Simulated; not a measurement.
Base system: GaAs in the zinc blende structure (space group F-43m, No. 216; a = 5.6594 Å).

The change: every Ga is replaced by Al, then cell and atoms are relaxed.

Levels (PAW, earlier PAW set): PBEsol (420 eV, spin-orbit coupling left out); r2SCAN (500 eV, scalar-relativistic without spin-orbit coupling).

The geometry is relaxed with PBEsol.

| Quantity | Value |
|---|---|
| PBEsol lowest conduction level above the VBM at special points | X 1.34 eV; Γ 1.91 eV; L 2.06 eV; U 2.16 eV |
| PBEsol pressure | 0.00 GPa |
| PBEsol gap character | indirect, Γ → X |
| PBEsol electron mass | 0.86 mₑ along k, 0.23 mₑ across (at X) |

With r2SCAN at the same geometry, the lowest conduction level above the VBM at special points changes from X 1.34 eV; Γ 1.91 eV; L 2.06 eV; U 2.16 eV to X 1.81 eV; Γ 2.64 eV; L 2.63 eV; U 2.64 eV; the pressure goes from zero to 0.08 GPa; the gap character is still indirect, Γ → X; the electron mass goes from 0.86 mₑ along k, 0.23 mₑ across (at X) to 0.82 mₑ along k, 0.24 mₑ across (at X).

Single points use the geometry relaxed with PBEsol. Their cutoffs differ, which shifts pressures a little. Effective masses come from finite differences of ±0.01 Å⁻¹. Along k means along the line from Γ to the band edge. Whether these cells are dynamically stable was not tested.
